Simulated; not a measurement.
Consider O vacancy in wurtzite BeO, neutral cell. Calculation: PBE, PAW (plane waves to 420 eV).

Cell of 72 host sites held at the relaxed PBE lattice; the Γ point alone; Fermi-Dirac width 0.01 eV, spin-restricted; finite-size errors left in. Energies are static. The charge state is imposed; whether it is stable for some Fermi level was not computed. Forms of the defect that were not tried may lie lower.

Barriers: single points on a 2×2×2 k-point mesh shifted by half a step along c at the bands' geometries (they differ from the bands' own by up to 0.47 eV, and are uncertain by about as much).

Relaxed starting cell (atoms counted from 1):

```
CELL_PARAMETERS angstrom
      8.13542     0.00000     0.00000
     -4.06771     7.04548     0.00000
      0.00000     0.00000     8.80898
ATOMIC_POSITIONS crystal
  Be 0.22188 0.11121 0.25394
  Be 0.22188 0.11122 0.74726
  Be 0.22221 0.44424 0.24997
  Be 0.22208 0.44455 0.74937
  Be 0.22221 0.77853 0.24997
  Be 0.22208 0.77809 0.74937
  Be 0.55457 0.11089 0.24997
  Be 0.55501 0.11102 0.74937
  Be 0.55457 0.44424 0.24997
  Be 0.55501 0.44455 0.74937
  Be 0.55521 0.77788 0.24975
  Be 0.55521 0.77789 0.74972
  Be 0.88885 0.11089 0.24997
  Be 0.88855 0.11102 0.74937
  Be 0.88855 0.44455 0.24958
  Be 0.88855 0.44455 0.75020
  Be 0.88885 0.77853 0.24997
  Be 0.88855 0.77809 0.74937
  Be 0.11272 0.22038 0.49860
  Be 0.11114 0.22196 0.99971
  Be 0.10991 0.55524 0.50044
  Be 0.11081 0.55568 0.99991
  Be 0.11273 0.89293 0.49859
  Be 0.11114 0.88974 0.99971
  Be 0.44019 0.22037 0.49859
  Be 0.44336 0.22196 0.99971
  Be 0.44389 0.55525 0.49961
  Be 0.44405 0.55556 0.99966
  Be 0.44389 0.88921 0.49961
  Be 0.44405 0.88905 0.99966
  Be 0.77787 0.22319 0.50044
  Be 0.77742 0.22229 0.99991
  Be 0.77786 0.55524 0.50044
  Be 0.77741 0.55568 0.99991
  Be 0.77786 0.88921 0.49961
  Be 0.77753 0.88905 0.99966
  O  0.22188 0.11122 0.93868
  O  0.22238 0.44402 0.43942
  O  0.22168 0.44418 0.93951
  O  0.22238 0.77892 0.43942
  O  0.22168 0.77806 0.93950
  O  0.55418 0.11072 0.43942
  O  0.55504 0.11142 0.93951
  O  0.55418 0.44402 0.43942
  O  0.55504 0.44418 0.93951
  O  0.55521 0.77789 0.43962
  O  0.55521 0.77789 0.93955
  O  0.88908 0.11072 0.43942
  O  0.88891 0.11142 0.93951
  O  0.88855 0.44455 0.43985
  O  0.88855 0.44455 0.93977
  O  0.88908 0.77892 0.43941
  O  0.88891 0.77805 0.93951
  O  0.11123 0.22187 0.19048
  O  0.11081 0.22229 0.68832
  O  0.11089 0.55572 0.18984
  O  0.11074 0.55565 0.68962
  O  0.11123 0.88992 0.19048
  O  0.11081 0.88908 0.68832
  O  0.44318 0.22187 0.19048
  O  0.44402 0.22229 0.68832
  O  0.44412 0.55569 0.18943
  O  0.44411 0.55568 0.68967
  O  0.44412 0.88898 0.18943
  O  0.44411 0.88899 0.68967
  O  0.77738 0.22221 0.18984
  O  0.77745 0.22236 0.68962
  O  0.77738 0.55572 0.18984
  O  0.77745 0.55565 0.68962
  O  0.77740 0.88898 0.18943
  O  0.77741 0.88899 0.68967
```

End state 1 differs by these moves (Å; atoms that move under 0.08 Å are left out):

```tsv
atom	element	Δx	Δy	Δz
54	O	1.35	-0.78	2.18
```

Q: What forward and backward barriers to end state 1 does PBE, PAW give?

A: forward 4.85 eV, backward 4.85 eV; at the saddle point atom 54 has neighbours Be at 1.48, Be at 1.61, 2 Be at 1.94 Å. The saddle point's order was not checked, and it lies on a symmetry element of the cell, where a band can be held.

End state 2 differs by these moves (Å; atoms that move under 0.08 Å are left out):

| atom | element | Δx | Δy | Δz |
|---|---|---|---|---|
| 44 | O | -1.35 | -2.34 | 0.00 |

Q: What is the computed forward and backward barriers to end state 2 (PBE, PAW)?

A: forward 4.98 eV, backward 4.98 eV; at the saddle point atom 44 has neighbours Be at 1.49, 2 Be at 1.90, 2 Be at 2.00 Å. The saddle point's order was not checked, and it lies on a symmetry element of the cell, where a band can be held.
